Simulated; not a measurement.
**Response to strain in Mo**

Base system: Mo in the bcc (W type) structure (space group Im-3m, No. 229; a = 3.161 Å; relaxed with 0.1 eV smearing). Axes: x, y, z lie along the cube axes.

Strains are applied to the cell and any free atomic positions relax; under biaxial strain the out-of-plane vector relaxes too.

The values are results of PBE, spin-orbit coupling left out, earlier PAW set, not measurements.

Notes on the quantities. energy relative to the base: free energy F.

| variant | energy relative to the base | volume per atom |
|---|---|---|
| base | 0 meV/atom | 15.79 Å³ |
| biaxial strain −2.89 %, plane normal [001], relaxed out of plane | +44 meV/atom | 15.23 Å³ |
| biaxial strain −1.76 %, plane normal [111], relaxed out of plane | +12 meV/atom | 15.53 Å³ |
| isotropic strain −5.29 % | +0.382 eV/atom | 13.42 Å³ |
| isotropic strain +0.18 % | +0.4 meV/atom | 15.88 Å³ |
| uniaxial strain ε_xx = +1.06 % | +2.5 meV/atom | 15.96 Å³ |
| uniaxial strain ε_zz = −0.75 % | +1.3 meV/atom | 15.68 Å³ |
| uniaxial strain ε_zz = −0.19 % | +0.1 meV/atom | 15.76 Å³ |
| tensor shear ε_xz = +0.68 % | [?] | 15.79 Å³ |
| tensor shear ε_yz = −3.10 % | +19 meV/atom | 15.78 Å³ |

Question: Some entries are withheld; estimate them.

Answer: 
- tensor shear ε_xz = +0.68 %, energy relative to the base: +0.9 meV/atom

No phonon test of stability was made. All final runs are without spin polarisation.
